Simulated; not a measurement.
Worked sum: formation energy of Li4B4C19 (P-43n) from the elements

This concerns the formation energy of Li4B4C19 (P-43n) from the elements. Reaction: 4 B (R-3m) + 4 Li (bcc) + 19 C (graphite) → Li4B4C19 (P-43n). The sign is products less reactants. The value is per atom of the solid.

Li4B4C19 (P-43n), 54 atoms in the cell; this is a structure built by hand that this text hasn't matched to a measured one. Conventional cell: a = b = c = 6.921 Å, α = β = γ = 90.00°.

The program with PAW potentials; structures come from PBE+D3(BJ) relaxations, nuclei static, no net charge. The program runs with its default PAW set. Other levels take these structures. The lattices are those relaxed with PBE+D3(BJ), so at other levels the solids can be strained, which adds to the spread. Larger cells are relaxed from a start prepared with the learned potential CHGNet, on a coarser mesh till forces fall under 0.03 eV/Å, which some starts already meet.

Total energies of the cells in eV, at zero smearing width. They compare only within one column; the weights balance every element.

```json
[
 {"cell": "Li4B4C19 (P-43n)", "atoms": "54", "weight": "+3/2", "PBE+D3(BJ)": "-12416.54123", "RPBE": "-12466.44345"},
 {"cell": "B (R-3m)", "atoms": "12", "weight": "−1", "PBE+D3(BJ)": "-1873.46252", "RPBE": "-1883.98291"},
 {"cell": "Li (bcc)", "atoms": "1", "weight": "−12", "PBE+D3(BJ)": "-204.86466", "RPBE": "-205.42168"},
 {"cell": "C (graphite)", "atoms": "4", "weight": "−57/4", "PBE+D3(BJ)": "-1004.33912", "RPBE": "-1008.87576"}
]
```

PBE+D3(BJ): 3/2 × (-12416.54123) − (-1873.46252) − 12 × (-204.86466) − 57/4 × (-1004.33912) = 18.859 eV; dividing by 81 atoms gives 0.23 eV/atom.

RPBE: 3/2 × (-12466.44345) − (-1883.98291) − 12 × (-205.42168) − 57/4 × (-1008.87576) = 25.858 eV; dividing by 81 atoms gives 0.32 eV/atom.

What follows from the PBE+D3(BJ) value: A formula unit of Li4B4C19 has 27 atoms, so it forms with 0.2328 × 27 = 6.286 eV, or 606.5 kJ/mol at 96.485 kJ/mol per eV.
